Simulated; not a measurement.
# H2 on the 1x1 (111) surface of ScAl3 (cut with top plane 3 Al + Sc), one in a 1x1 cell, started at the site 'top Al'

Host crystal: ScAl3, a metal or without a clear band gap (PBE).

Method: PBE with D3(BJ) dispersion (plane waves to 420 eV, PAW).

Set-up: 18 atoms, 7.4 Å thick at the start under the adsorbate (thin: gaps and levels are the slab's own); mesh 6x6x1; 0.1 eV smearing; dipole correction on; 8 atoms held, the rest relaxed; no symmetry held; no spin, no spin-orbit, no U. The molecule started flat and ended nearly upright (H–H 0.754 Å); the height and distances below are those of the upper H, the one farther from the surface. At the end no host atom lies within bonding distance. In D3-corrected PBE this state lies 0.33 eV over the lowest of the starts that converged ('top Sc').

```
Quantity                                                                                                                                                           Value
--------------------------------------------------------------------------------------  --------------------------------------------------------------------------------
adsorption energy against H2(g)                                                                                                                                -0.054 eV
work function of the top face                                                                                                                                    4.23 eV
change of the work function                                                                                                                                    -0.015 eV
change of the step from the bottom to the top vacuum level, against the clean slab                                                                             -0.016 eV
energy released by relaxation                                                                                                                                    0.26 eV
height of the upper H atom over the mean of the host atoms within 0.3 Å of the top one                                                                           3.915 Å
nearest host atoms of the upper H atom                                                                                          Al at 3.89 Å, Al at 4.76 Å, Al at 4.79 Å
largest move of a host atom                                                                                                                                       0.08 Å
caution                                                                                 the clean host was not checked against rearrangement in a larger or rattled cell
cost                                                                                                                                        very roughly 20 core-minutes
```

A negative adsorption energy means that the adsorbate is more stable on the surface than in its reference.
